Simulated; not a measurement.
Structure of amorphous Si$_{24}$O$_{49}$K$_{2}$ (periodic cell):

```yaml
crystal:
  lattice:
    - [10.55956, 0.00000, 0.00000]
    - [0.00000, 10.55956, 0.00000]
    - [0.00000, 0.00000, 10.55956]
  atoms:
    - { symbol: Si, position: [0.24680, 0.07304, 0.39454] }
    - { symbol: Si, position: [0.81624, 0.47315, 0.94251] }
    - { symbol: Si, position: [0.02871, 0.22376, 0.33306] }
    - { symbol: Si, position: [0.35941, 0.97614, 0.80851] }
    - { symbol: Si, position: [0.93151, 0.06905, 0.09142] }
    - { symbol: Si, position: [0.53525, 0.48613, 0.58085] }
    - { symbol: Si, position: [0.10912, 0.62469, 0.12228] }
    - { symbol: Si, position: [0.71639, 0.62334, 0.41886] }
    - { symbol: Si, position: [0.94724, 0.22433, 0.84153] }
    - { symbol: Si, position: [0.46547, 0.00209, 0.55765] }
    - { symbol: Si, position: [0.32337, 0.41095, 0.08938] }
    - { symbol: Si, position: [0.87068, 0.26835, 0.57425] }
    - { symbol: Si, position: [0.56516, 0.86305, 0.32273] }
    - { symbol: Si, position: [0.24589, 0.26706, 0.83459] }
    - { symbol: Si, position: [0.91531, 0.49091, 0.23543] }
    - { symbol: Si, position: [0.15692, 0.77159, 0.75090] }
    - { symbol: Si, position: [0.05438, 0.81370, 0.01817] }
    - { symbol: Si, position: [0.33132, 0.52762, 0.75012] }
    - { symbol: Si, position: [0.44401, 0.20368, 0.23879] }
    - { symbol: Si, position: [0.80592, 0.53053, 0.66768] }
    - { symbol: Si, position: [0.58855, 0.24018, 0.48656] }
    - { symbol: Si, position: [0.64641, 0.05289, 0.13773] }
    - { symbol: Si, position: [0.50154, 0.84907, 0.04126] }
    - { symbol: Si, position: [0.52888, 0.56025, 0.97234] }
    - { symbol: O, position: [0.79448, 0.54028, 0.31559] }
    - { symbol: O, position: [0.66720, 0.49571, 0.97116] }
    - { symbol: O, position: [0.17475, 0.21391, 0.37927] }
    - { symbol: O, position: [0.58406, 0.54893, 0.44802] }
    - { symbol: O, position: [0.97634, 0.36274, 0.29232] }
    - { symbol: O, position: [0.36198, 0.08240, 0.28530] }
    - { symbol: O, position: [0.22845, 0.63370, 0.79232] }
    - { symbol: O, position: [0.17354, 0.76816, 0.11732] }
    - { symbol: O, position: [0.01002, 0.13388, 0.20727] }
    - { symbol: O, position: [0.49838, 0.33692, 0.56668] }
    - { symbol: O, position: [0.54820, 0.25558, 0.34012] }
    - { symbol: O, position: [0.40463, 0.56323, 0.61629] }
    - { symbol: O, position: [0.02982, 0.59692, 0.25269] }
    - { symbol: O, position: [0.95005, 0.19185, 0.46494] }
    - { symbol: O, position: [0.28333, 0.38049, 0.73483] }
    - { symbol: O, position: [0.53896, 0.71302, 0.98185] }
    - { symbol: O, position: [0.95911, 0.11231, 0.94622] }
    - { symbol: O, position: [0.47666, 0.82557, 0.19723] }
    - { symbol: O, position: [0.58601, 0.09452, 0.53211] }
    - { symbol: O, position: [0.53372, 0.15795, 0.11931] }
    - { symbol: O, position: [0.80035, 0.63914, 0.55181] }
    - { symbol: O, position: [0.90063, 0.41579, 0.61619] }
    - { symbol: O, position: [0.67766, 0.75948, 0.35608] }
    - { symbol: O, position: [0.65478, 0.49259, 0.68065] }
    - { symbol: O, position: [0.20071, 0.50471, 0.10056] }
    - { symbol: O, position: [0.09218, 0.27040, 0.82348] }
    - { symbol: O, position: [0.78587, 0.11027, 0.11941] }
    - { symbol: O, position: [0.27111, 0.87666, 0.73185] }
    - { symbol: O, position: [0.88967, 0.17960, 0.70228] }
    - { symbol: O, position: [0.48128, 0.97519, 0.71023] }
    - { symbol: O, position: [0.44864, 0.52246, 0.84885] }
    - { symbol: O, position: [0.30149, 0.12224, 0.81784] }
    - { symbol: O, position: [0.48387, 0.88157, 0.45566] }
    - { symbol: O, position: [0.00097, 0.66554, 0.01518] }
    - { symbol: O, position: [0.33304, 0.07490, 0.52824] }
    - { symbol: O, position: [0.39468, 0.92021, 0.95164] }
    - { symbol: O, position: [0.64110, 0.99169, 0.28143] }
    - { symbol: O, position: [0.44849, 0.50148, 0.08977] }
    - { symbol: O, position: [0.84938, 0.56310, 0.81502] }
    - { symbol: O, position: [0.84897, 0.33051, 0.89337] }
    - { symbol: O, position: [0.08893, 0.84574, 0.87448] }
    - { symbol: O, position: [0.15317, 0.95805, 0.38880] }
    - { symbol: O, position: [0.34615, 0.31881, 0.20902] }
    - { symbol: O, position: [0.96320, 0.91688, 0.08787] }
    - { symbol: O, position: [0.62719, 0.93976, 0.03421] }
    - { symbol: O, position: [0.29704, 0.31647, 0.97159] }
    - { symbol: O, position: [0.07239, 0.75242, 0.63080] }
    - { symbol: O, position: [0.73298, 0.28316, 0.50941] }
    - { symbol: O, position: [0.88021, 0.47301, 0.08567] }
    - { symbol: K, position: [0.94436, 0.92247, 0.52217] }
    - { symbol: K, position: [0.22353, 0.73019, 0.43096] }
```

Methods: PBE, scalar-relativistic without spin-orbit coupling; r2SCAN, scalar-relativistic without spin-orbit coupling; HSE06, scalar-relativistic without spin-orbit coupling. Neutral PBE cell, relaxed on the zone centre alone; sampling for its pressure and energy: a 2×2×2 Γ-centred mesh; Fermi-Dirac width 0.02 eV; no spin polarisation. Exact exchange is cut at the faces of this 11 Å cell, which leaves hybrid gaps a finite-size error.

Preparation: random packing, a CHGNet melt and quench, and a DFT relaxation. O atoms were pushed apart during the dynamics, to hinder bonds among them. The hot cell started wider than the set density and was brought back towards it in steps. It is the lowest in DFT energy of 2 quenches. It is a model cell: composition and starting density were chosen by hand, and all elements were melted together. No dispersion term was used. Cooling ran many orders faster than in experiment, which tends to leave more defects and strain. A cell of this size samples the disorder only roughly. The volume was free in the relaxation, at fixed shape.

Problem. Give the pressure and the spacing of the highest filled and lowest empty levels.

Solution. 
| Property | Result |
|---|---|
| Pressure on a 2×2×2 Γ-centred mesh | -0.01 GPa |
| Largest force and stress component on that mesh (the relaxation ran on the zone centre alone) | 0.01 eV/Å and 2.8 GPa |
| Level gap on a 2×2×2 Γ-centred mesh (PBE) | 3.65 eV |
| Level gap at the zone centre (PBE) | 3.65 eV |
| Level gap at the zone centre (r2SCAN) | 4.25 eV |
| Level gap at the zone centre (HSE06) | 5.30 eV |
| Distance between the nearest levels spread over more than a fifth of the atoms or a third of the atoms of their main element (six at least) (PBE, zone centre) | 5.26 eV |

Problem. At PBE and the zone centre, how localised are the states just below and above the Fermi level (participation number: the atoms over which a state spreads)?

Solution. The highest filled state is spread over 2.4 atoms' worth, largest on O66, with weights by element (charge in smoothed Voronoi cells) O 0.94, Si 0.05, K 0.01. The lowest empty state is spread over 65.4 atoms' worth, largest on O45, with weights by element (charge in smoothed Voronoi cells) O 0.68, Si 0.27, K 0.05.

At PBE the levels at the filled edge of the gap are localised (band-tail or defect states), and the nearest spread-out levels lie 5.3 eV apart at the zone centre.

Bonds are counted up to Si-Si 2.60 Å, Si-O 1.90 Å, Si-K 3.45 Å, O-O 1.58 Å, O-K 3.23 Å, K-K 4.47 Å. Two cations that share two anions don't count as bonded, nor two that share one unless they lie closer than Si-Si 2.38 Å, Si-K 3.36 Å, K-K 4.34 Å.

Added carriers, by PBE, scalar-relativistic without spin-orbit coupling on the zone centre alone. Charged cells keep the cell fixed and stand in a uniform background, with no image correction, at a width of 0.01 eV; where the count is odd the moment is locked at 1 μB, unless the neutral cell bore moments. Each starts from the undistorted neutral geometry alone. PBE's self-interaction favours spread-out carriers, so it can miss traps that a hybrid finds.

Problem. What happens at PBE when the cell takes an extra electron and the atoms relax?

Solution. Relaxation lowers the charged cell by 0.02 eV. The largest moves are K74 0.09 Å, K75 0.04 Å, O45 0.02 Å, Si20 0.02 Å. The level that holds the added charge spreads over 65.0 atoms' worth, most on O45 (weight 0.03): a carrier spread over the cell. No bond crosses its cut-off with a change of over 0.15 Å (metal-metal contacts aside). Made neutral again at that geometry, the cell lies +0.02 eV from the neutral start.

Problem. What happens at PBE when the cell takes a hole and the atoms relax?

Solution. Relaxation lowers the charged cell by 0.46 eV. The largest moves are O71 0.35 Å, K75 0.33 Å, K74 0.25 Å, O31 0.20 Å. The level that was emptied spreads over 3.2 atoms' worth, most on O66 (weight 0.43): a localised (trapped) carrier, which neighbours of that atom can share. Bonds formed: O36-K75. Made neutral again at that geometry, the cell lies +0.61 eV from the neutral start.
